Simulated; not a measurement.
Reference: V2GeC (P6_3/mmc), PBEsol, DFPT electron-phonon coupling, linearised Boltzmann equation (plane waves, PAW, scalar-relativistic); geometry: relaxed with this functional, without spin-orbit coupling.

```xyz
8
Lattice="2.9699 0.0000 0.0000 -1.4849 2.5720 0.0000 0.0000 0.0000 12.0744" Properties=species:S:1:pos:R:3 pbc="T T T"
V      1.4849     0.8573     7.1019
V      0.0000     1.7147     4.9725
V      0.0000     1.7147     1.0647
V      1.4849     0.8573    11.0097
Ge     1.4849     0.8573     3.0186
Ge     0.0000     1.7147     9.0558
C      0.0000     0.0000     6.0372
C      0.0000     0.0000     0.0000
```

| Quantity | Value |
|---|---|
| resistivity at 300 K | 24 μΩ·cm |
| mean free path at 300 K | 4.9 nm |
| electron-phonon coupling λ | 0.45 |
| logarithmic mean phonon energy | 31 meV |

### Question
Replace Ge by As on the same sites and relax. What happens?

### Answer
V2CAs (P6_3/mmc): volume per atom 11.5 to 11.5 Å³; resistivity at 300 K rises (24 μΩ·cm to 29 μΩ·cm); mean free path at 300 K falls (4.9 nm to 4.3 nm); electron-phonon coupling λ stays about the same (0.45 to 0.46); logarithmic mean phonon energy stays about the same (31 meV to 31 meV).

Moves up to 5 % count as about the same. Metals; harmonic phonons alone scatter; means over directions. The mean free path is weighted by the current that each state carries. Halving the electron mesh moves these values by up to 4 %; q meshes are mostly untested. Spin-orbit coupling is left out.

Computed structure with no diffraction record at hand here (it may be known, metastable or hypothetical): V2CAs (P6_3/mmc), V2GeC (P6_3/mmc). Treated as nonmagnetic (a ferromagnetic start lost its moment, other orders weren't tried): V2CAs (P6_3/mmc), V2GeC (P6_3/mmc).
